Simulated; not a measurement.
**Converging the plane-wave cutoff: PtAl₂ (I4mm, 3 atoms in the cell)**

```
CELL_PARAMETERS angstrom
      0.00000     2.96387     2.96387
      2.96387     0.00000     2.96387
      2.96387     2.96387     0.00000
ATOMIC_POSITIONS crystal
  Al 0.25000 0.25000 0.25000
  Al 0.75000 0.75000 0.75000
  Pt 0.00843 0.00843 0.99157
```

Level of theory: PBE (plane waves, PAW).

Base settings: basis.ecutwfc = 30.9 Ry; kpoints.mp_grid.grid = 10 10 10; hamiltonian.xc = pbe; hamiltonian.pseudopotentials = {kind: paw} (the program's default PAW files); scf.occupations.method = gaussian; scf.occupations.width = 0.0073 Ry.

The second cell is the first with its lattice scaled by 0.98.

The mesh stays at the base's, so the ladder's end is converged at best in this setting alone.

The first pressure column holds the program's estimate of the finite-basis (Pulay) stress, which hides part of the cutoff error; the other is without it.

Only quantities that move along the ladder and can be compared are tabulated.

The count of work is k-points × plane waves × bands × iterations; it is no time. 

The starting cell has typed, rounded lattice constants, without a prior relaxation at this level. Its lattice was rescaled by up to half a per cent. One atom was moved a little off its site on purpose. Spin polarisation is off.

```tsv
basis.ecutwfc	free energy less the last step's (meV/atom)	energy of the compressed cell less the first (meV/atom)	pressure (GPa)	pressure without the Pulay estimate (GPa)	largest difference of a force vector from the last step's (eV/Å)	count of work / last
10.7 Ry	20868.25	265.31	4.06	-556.24	0.333	0.064
12.5 Ry	9746.80	54.55	-0.14	-324.41	0.366	0.092
14 Ry	5039.00	34.54	1.73	-196.20	0.135	0.10
15.4 Ry	2607.57	31.87	1.85	-115.89	0.038	0.10
16.9 Ry	1263.25	32.64	0.48	-63.49	0.091	0.11
18.4 Ry	596.42	42.18	1.74	-33.24	0.058	0.12
21.7 Ry	92.91	41.66	2.20	-5.47	0.004	0.16
24.6 Ry	15.29	38.08	1.47	0.13	0.005	0.19
27.9 Ry	3.06	37.00	1.37	1.17	0.001	0.24
30.9 Ry	1.17	36.92	1.36	1.30	0.000	0.26
33.8 Ry	0.58	36.89	1.36	1.33	0.000	0.32
37.1 Ry	0.27	36.89	1.36	1.34	0.000	0.36
41.5 Ry	0.14	36.87	1.35	1.35	0.000	0.42
46.3 Ry	0.11	36.86	1.35	1.35	0.000	0.50
54 Ry	0.07	36.85	1.35	1.35	0.000	0.64
61.7 Ry	0.03	36.85	1.35	1.35	0.000	0.77
74.2 Ry	0.00	36.84	1.35	1.35	0.000	1.0
```

Coarsest basis.ecutwfc that holds the pressure without the Pulay estimate within 0.1 GPa of the last step, with all finer ones: 30.9 Ry, at 0.26 of the last step's count of work; the step before is off by 0.18 GPa.

Coarsest basis.ecutwfc that holds the free energy within 1 meV/atom of the last step, with all finer ones: 33.8 Ry, at 0.32 of the last step's count of work; the step before is off by 1.2 meV/atom.

Coarsest basis.ecutwfc that holds the forces within 0.02 eV/Å of the last step, with all finer ones: 21.7 Ry, at 0.16 of the last step's count of work; the step before is off by 0.058 eV/Å.

The energy difference between the two cells stays within 1 meV/atom of the last step's from 27.9 Ry on, the total only from 33.8 Ry on: much of the error is common to both cells and cancels.

At the lowest cutoff the pressure without the Pulay estimate lies 558 GPa under the last step's, the usual sign of Pulay stress in an incomplete plane-wave basis.

Keys are those of the program.
